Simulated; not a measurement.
Functionals compared on the (100) surface of RuAl in its 1x1 cell (cut with top plane Al, bottom plane Ru), outermost plane spacing 1.50 Å in the ideal cut, in the program (plane waves, PAW). The structure was relaxed with PBE; the other rows are single points on it, each with its references at the same level. Cutoff 420 eV (500 eV for r2SCAN). The surface energy is the mean of two unlike faces.

Model: 8-atom slab, Al4Ru4, 10.5 Å thick at the start, 12x12x1 mesh, Fermi-Dirac 0.1 eV, dipole correction, all atoms relaxed; symmetry of the start imposed; no spin, no spin-orbit, no U. These notes are the PBE run's.

```
functional  surface energy (J/m²)  work function of the top face (eV)          rough cost of the single point
----------  ---------------------  ----------------------------------  --------------------------------------
PBE                          2.62                                3.17                                       –
LDA                          2.99                                3.35                 roughly 22 core-seconds
PBEsol                       2.90                                3.23                 roughly 25 core-seconds
RPBE                         2.46                                3.08                 roughly 27 core-seconds
r2SCAN                       2.79                                3.15  about 40 core-seconds (a rough figure)
```

The program is a first-principles code.
